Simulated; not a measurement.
Data:

End structure of a constructed model of the (0001) surface of 4H silicon carbide, Si-terminated, (√3x√3)R30° Pb adatom at T4 (bottom of the slab: 3 H on 3 bottom sites):

```xyz
28
Lattice="4.6411 2.6796 0.0000 -4.6411 2.6796 0.0000 0.0000 0.0000 27.5000" Properties=species:S:1:pos:R:3 pbc="T T T"
C      0.0000     0.0000     9.2075
C     -1.5470     2.6796     9.2075
C      1.5470     2.6796     9.2075
Si    -1.5470     0.8932     9.8417
Si     1.5470     0.8932     9.8417
Si     0.0000     3.5727     9.8417
C     -1.5495     0.8946    11.7402
C      1.5470     0.8904    11.7402
C      0.0024     3.5741    11.7402
Si    -0.0050     0.0029    12.3727
Si    -1.5420     2.6825    12.3727
Si     1.5470     2.6738    12.3727
C     -0.0080     0.0046    14.2697
C     -1.5391     2.6841    14.2697
C      1.5470     2.6704    14.2697
Si    -3.0941     1.7864    14.8609
Si     0.0000     1.7864    14.9284
Si     3.0941     1.7864    14.9284
C     -3.0941     1.7864    16.7246
C      0.0000     1.7864    16.8647
C      3.0941     1.7864    16.8647
Si     0.0310    -0.0179    17.4648
Si    -1.5781     2.6617    17.4648
Si     1.5470     2.7154    17.4648
H     -0.0012     0.0007     8.1046
H     -1.5459     2.6802     8.1046
H      1.5470     2.6782     8.1046
Pb    -3.0941     1.7864    19.6610
```

Slab: 28 atoms, 11.3 Å thick at the start with caps and adatoms (thin: gaps and levels are the slab's own); k 6x6x1, smearing 0.025 eV, dipole-corrected; single point; on the structure that PBE left under its start's symmetry; spin-polarised, ending with about 1.0 μB a cell; orders that need a larger cell were not tried, no spin-orbit, no U. The program's check for a lower electronic state was not made. In PBE it is, or lies within 0.01 eV a 1x1 cell of, the lowest of the 2 structures of its composition computed so far; subsurface sites and larger cells were not tried.

Q: What gap of the slab on its k-mesh does r2SCAN, at the PBE geometry and the start's symmetry give?

A: 0.41 eV

Q: Give the highest filled level below the top vacuum level at the level r2SCAN, at the PBE geometry and the start's symmetry.

A: 4.40 eV
